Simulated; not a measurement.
**How the smallest direct gap on the k points sampled of corundum In₂O₃ (high-pressure phase) moves with the method**

No measured gap is used here.

```
level (code)                                 value (eV)  cell (Å³/atom)
-------------------------------------------  ----------  --------------
LDA                                       1.32           12.37
PBEsol                                    1.24           12.61
r²SCAN                                    1.91           12.61
r²SCAN+rVV10                               [?]           12.65
dielectric-dependent PBEsol hybrid         [?]           12.75
HSE06                                     2.73           12.75
PBE0                                      3.41           12.75
```

Question: Fill in the missing entries.

Answer: 
- r²SCAN+rVV10, value (eV): 1.84
- dielectric-dependent PBEsol hybrid, value (eV): 2.81

Computed values are for a static lattice. Spin–orbit coupling is included only where a level's name says +SOC; with heavier elements it mostly lowers gaps and can invert bands.  Values are at the PBEsol cell; LDA at the level's own equilibrium cell; PBEsol at the measured cell; r²SCAN at the measured cell; r²SCAN+rVV10 at the level's own equilibrium cell. Cutoffs and k meshes differ between the levels. The program's density-functional and Hartree–Fock values are scalar-relativistic unless marked +SOC, with PAW data made under PBE.
